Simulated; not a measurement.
NbP: element substitutions

Take NbP (space group I4_1md, No. 109; a = 3.347 Å, c = 11.427 Å) as the base.

Each row replaces one element on all its sites; cell and atoms are relaxed.

Level of theory: Kohn–Sham DFT with the PBE functional, run with PAW and 420 eV plane waves, without spin-orbit coupling.

Candidates:
(a) P → Au
(b) P → C
(c) P → Ru
(d) P → Pd

Base values:

| Property | Value |
|---|---|
| Volume per atom | 16.00 Å³ |

### Question
Order them by volume per atom, highest first.

### Answer
(a) P → Au (17.84 Å³), (c) P → Ru (17.26 Å³), (d) P → Pd (16.59 Å³), (b) P → C (11.59 Å³)

Swap products start from the parent's structure and symmetry; they can be hypothetical, and stability was not tested. Run without spin polarisation: NbAu, NbC, NbRu and NbPd. The base is NbP in its known NbAs-type structure. NbAu, NbRu and NbPd changed shape or symmetry markedly on relaxing and may have left the parent's structure type.
